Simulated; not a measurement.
Eu: alloy series

Take Eu in the bcc (W type) structure (space group Im-3m, No. 229; a = 4.4472 Å; ferromagnetic) as the base.

The other end (x = 1) is Zn in the bcc (W type) structure (space group Im-3m, No. 229; a model cell, its experimental status unchecked): 14.41 Å³/atom, gap zero; this end may not be an ambient phase.

Zn replaces a fraction x of Eu; each row is one arrangement (x, atoms in the cell, starting space group or random), fully relaxed.

Level of theory: DFT with r2SCAN, PAW potentials and a 500 eV plane-wave cutoff, spin-orbit coupling left out.

```csv
case,largest site moment,volume per atom
base,7.32 μB,43.98 Å³
"x(Zn) = 0.25, 4 atoms, Fm-3m",(withheld),30.83 Å³
"x(Zn) = 0.5, 4 atoms, P4/nmm",6.94 μB,26.32 Å³
"x(Zn) = 0.667, 3 atoms, P-3m1",6.85 μB,(withheld)
```

**Question.** Complete the table.

**Answer.** 
- x(Zn) = 0.25, 4 atoms, Fm-3m, largest site moment: 7.24 μB
- x(Zn) = 0.667, 3 atoms, P-3m1, volume per atom: 22.75 Å³

Other magnetic orders, which the real material may have, were not ruled out. The state of the 4f shell was not checked for lower solutions. These are small ordered cells, not random alloys; other orderings at the same x differ. Whether these cells are dynamically stable was not tested. Under x(Zn) = 0.667, 3 atoms, P-3m1 the cell changed shape so far that it is another structure. This is not the structure that Zn has at room temperature and ambient pressure.
